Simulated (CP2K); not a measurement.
## How far to go with shifted k-point meshes: SnO₂ (Cmm2, 6 atoms in the cell)

```yaml
crystal:
  lattice:
    - [4.72578, 0.00000, 0.00000]
    - [0.00000, 4.72578, 0.00000]
    - [0.00000, 0.00000, 3.18043]
  atoms:
    - { symbol: Sn, position: [0.00000, 0.00000, 0.01572] }
    - { symbol: Sn, position: [0.50000, 0.50000, 0.50000] }
    - { symbol: O, position: [0.30700, 0.30700, 0.00000] }
    - { symbol: O, position: [0.80700, 0.19300, 0.50000] }
    - { symbol: O, position: [0.19300, 0.80700, 0.50000] }
    - { symbol: O, position: [0.69300, 0.69300, 0.00000] }
```

Method of the run: PBE, GPW, DZVP-MOLOPT-SR-GTH basis, GTH-PBE potentials (GTH_POTENTIALS) (CP2K 2026.2).

Base settings: CUTOFF = 450 Ry; REL_CUTOFF = 40 Ry; SMEAR/METHOD = FERMI_DIRAC; ELECTRONIC_TEMPERATURE = 116.05 K; KPOINTS/SCHEME = MONKHORST-PACK 3 3 4; GAMMA_CENTERED = T; XC_FUNCTIONAL = PBE; Sn/BASIS_SET = DZVP-MOLOPT-SR-GTH-q4; Sn/POTENTIAL = GTH-PBE-q4; O/BASIS_SET = DZVP-MOLOPT-SR-GTH-q6.

In this ladder: GAMMA_CENTERED = default.

Only quantities that move along the ladder and can be compared are tabulated.

The starting cell has typed, rounded lattice constants, without a prior relaxation at this level. Its lattice was rescaled by up to half a per cent. One atom was moved a little off its site on purpose. Values carry the incompleteness of an atom-centred basis. In the base run, with a pressure of about 16 GPa the cell is away from its equilibrium volume at this level. In the base run, forces exceed 1 eV/Å.

```tsv
KPOINTS/SCHEME	free energy less the last step's (meV/atom)	pressure (GPa)	largest difference of a force vector from the last step's (eV/Å)
MACDONALD 1 1 2 0.5 0.5 0	-10.79	17.98	0.441
MONKHORST-PACK 2 2 2	-70.59	15.35	0.196
MACDONALD 2 2 3 0 0 0.1666666667	-10.02	16.01	0.003
MACDONALD 3 3 4 0.1666666667 0.1666666667 0	-1.76	16.05	0.003
MACDONALD 3 3 5 0.1666666667 0.1666666667 0.1	-0.74	16.06	0.000
MACDONALD 4 4 5 0 0 0.1	-0.35	16.05	0.000
MONKHORST-PACK 4 4 6	-0.16	16.05	0.000
MACDONALD 5 5 7 0.1 0.1 0.07142857143	-0.04	16.04	0.000
MONKHORST-PACK 6 6 8	-0.01	16.04	0.000
MACDONALD 6 6 9 0 0 0.05555555556	-0.01	16.04	0.000
MACDONALD 7 7 10 0.07142857143 0.07142857143 0	0.00	16.04	0.000
MACDONALD 8 8 11 0 0 0.04545454545	0.00	16.04	0.000
MONKHORST-PACK 8 8 12	0.00	16.04	0.000
MACDONALD 9 9 13 0.05555555556 0.05555555556 0.03846153846	0.00	16.04	0.000
```

Coarsest KPOINTS/SCHEME that holds the free energy within 1 meV/atom of the last step, with all finer ones: MACDONALD 3 3 5 0.1666666667 0.1666666667 0.1; the step before is off by 1.8 meV/atom.

Coarsest KPOINTS/SCHEME that holds the pressure within 0.5 GPa of the last step, with all finer ones: MACDONALD 2 2 3 0 0 0.1666666667; the step before is off by 0.69 GPa.

Coarsest KPOINTS/SCHEME that holds the forces within 0.005 eV/Å of the last step, with all finer ones: MACDONALD 2 2 3 0 0 0.1666666667; the step before is off by 0.20 eV/Å.
